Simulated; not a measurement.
Band offset of SrTiO3/SrHfO3 (001) on SrTiO3 by the potential line-up, from a (001) superlattice of 4 unit cells of SrTiO3 and 4 of SrHfO3 (both in the cubic perovskite type), in-plane lattice that of SrTiO3 strained by -2 %; the cell holds Sr8O24Ti4Hf4 (SrHfO3 held in this type, which need not be the stable form; untilted and non-polar, as the cell's symmetry holds it, where a distortion can lie lower). Offsets are the edge of SrHfO3 less that of SrTiO3.

Values marked by level come from PBE (plane waves to 420 eV, PAW); HSE06 (plane waves to 420 eV, PAW). Geometries and values that name no level are of the first. Spin–orbit coupling is left out; the runs are not spin-polarised; PBE gaps are too small against experiment. Its k-point mesh 6×6×1, Fermi–Dirac width 0.01 eV. HSE06 ran on meshes of its own (5×5×5); its edges and gaps are taken over the mesh and over extra points off it, mostly where PBE has its edges.

```tsv
quantity (eV)	SrTiO3	SrHfO3
valence edge over the bulk's mean potential (HSE06)	5.139	5.043
conduction edge over the same (HSE06)	8.426	10.341
```

In the superlattice the mean electrostatic potential energy in SrHfO3 lies -0.105 eV against that in SrTiO3 (PBE).

Question: Work out the offsets and the type of alignment.

Answer: Valence: 5.043 − (5.139) + (-0.105) = -0.20 eV. Conduction: 10.341 − (8.426) + (-0.105) = +1.81 eV. The junction is type I (straddling).
